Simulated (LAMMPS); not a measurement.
Impacts of C atoms on a fresh (001) slab of Si (diamond structure) at 300 K, 45° from the normal (azimuth 22°), up to 40 at each energy; slab depth and time followed grow with the energy.

Model: classical MD, pair style tersoff/zbl, file SiC.tersoff.zbl (LAMMPS).

```json
[
 {"energy (eV)": "20", "mean depth of stopped ions": "1.7 ± 0.4 Å", "reflected": "12 of 40", "sputter yield": "0 atoms/ion", "vacant sites below 4 Å": "0"},
 {"energy (eV)": "50", "mean depth of stopped ions": "8 ± 1 Å", "reflected": "5 of 40", "sputter yield": "0.12 ± 0.06 atoms/ion", "vacant sites below 4 Å": "0.10 ± 0.05"},
 {"energy (eV)": "100", "mean depth of stopped ions": "9 ± 1 Å", "reflected": "1 of 40", "sputter yield": "0.25 ± 0.07 atoms/ion", "vacant sites below 4 Å": "0.9 ± 0.1"},
 {"energy (eV)": "200", "mean depth of stopped ions": "14 ± 2 Å", "reflected": "4 of 40", "sputter yield": "0.4 ± 0.1 atoms/ion", "vacant sites below 4 Å": "2.9 ± 0.3"}
]
```

Caution: no electronic stopping, which lengthens ranges.

Caution: depths under zero lie above the old surface, the extra atoms can include the ion, and sites are counted after a short relaxation.

Caution: the (001) face starts bulk-cut, without dimer rows.

Caution: 1, 4 and 2 of the 40 ions at 50, 100 and 200 eV reached the held bottom of the slab. They are left out of the mean depths, which are therefore too low at these energies, most of all at 100 eV.

Uncertainties are statistical and leave out the potential's own error.
